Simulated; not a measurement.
Base system: AlN in the wurtzite structure (space group P6_3mc, No. 186; a = 3.114 Å, c = 4.983 Å).

The other end (x = 1) is AlAs in the wurtzite structure (space group P6_3mc, No. 186; a model cell, its experimental status unchecked): 22.83 Å³/atom, gap 1.64 eV; this end may not be an ambient phase.

Level of theory: PBEsol/PAW, scalar-relativistic without spin-orbit coupling, earlier PAW set.

Before the change:

- Band gap = 4.10 eV

It is then changed as follows: As replaces 83.3 % of the N, ordered in a cell of 12 atoms (starting symmetry Cm) and fully relaxed.

Tabulated Pauling electronegativity and covalent radius: N 3.04, 0.71 Å; As 2.18, 1.19 Å.

Starting cell:

```
CELL_PARAMETERS angstrom
     -3.91365     0.00000     0.00000
      0.00000     0.00000    -6.26362
      1.95683   -10.16797     0.00000
ATOMIC_POSITIONS crystal
  Al 0.88889 0.00359 0.77778
  Al 0.22222 0.00359 0.44444
  Al 0.55556 0.00359 0.11111
  Al 0.44444 0.50359 0.88889
  Al 0.77778 0.50359 0.55556
  Al 0.11111 0.50359 0.22222
  As 0.88889 0.62161 0.77778
  As 0.22222 0.62161 0.44444
  As 0.55556 0.62161 0.11111
  As 0.44444 0.12161 0.88889
  As 0.77778 0.12161 0.55556
  N  0.11111 0.12161 0.22222
```

Question: What does the calculation give for the mixing energy, band gap, mean first-shell distances and deviation of the volume from the linear after the change?

Answer: The mixing energy is +0.16 eV/atom (to 0.01 eV only: unlike meshes or grids) (against an end that may be hypothetical); the band gap changes from 4.10 eV to practically zero (0.01 eV on the k-mesh); the mean first-shell distances comes out as N–Al 2.043 Å (shortest bond in the end compound 1.891 Å), As–Al 2.438 Å (shortest bond in the end compound 2.454 Å); the deviation of the volume from the linear (Vegard-type) interpolation comes out as -2.6 %.

Each cell is one ordered arrangement of few atoms, which overstates ordering effects compared with a random alloy. No phonon test of stability was made. All final runs are without spin polarisation. This is not the structure that AlAs has at room temperature and ambient pressure. A zero or small gap of Al6As5N can be the functional's error rather than a property of the material.
